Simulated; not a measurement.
MgGaNO (model structure, started from the AlSiCN type, P3m1, No. 156, 4 atoms in the cell): band gap by level of theory

No measured value is used here.

| level (code) | value (eV) | cell (Å³/atom) |
|---|---|---|
| LDA | … | 11.33 |
| PBE+SOC | … | 11.70 |
| PBEsol+SOC | 2.06 (direct) | 11.70 |
| r²SCAN+SOC | 2.58 (direct) | 11.70 |
| dielectric-dependent PBEsol hybrid | 3.76 (direct) | 11.70 |
| HSE06+SOC | 3.37 (direct) | 11.70 |
| PBE0 | 4.06 (direct) | 11.70 |

Problem. Fill in the missing entries.

Solution. 
- LDA, value (eV): 2.30 (direct)
- PBE+SOC, value (eV): 2.13 (direct)

Computed values are for a static lattice. Spin–orbit coupling is included only where a level's name says +SOC; with heavier elements it mostly lowers gaps and can invert bands.  The dielectric-dependent PBEsol hybrid took an exact-exchange fraction of 0.222 (1/ε∞ as computed). Dielectric-dependent PBEsol hybrid, HSE06+SOC, PBE0: the gap is read on the k mesh or supercell of the run alone and can be too large. Values are at the PBEsol cell; LDA at the level's own equilibrium cell. Cutoffs and k meshes differ between the levels. The program's density-functional and Hartree–Fock values are scalar-relativistic unless marked +SOC, with PAW data made under PBE.

A model structure was made by putting elements into a prototype or built by hand; it is no filed structure, need not be a known phase, and can be a saddle point held by its symmetry.
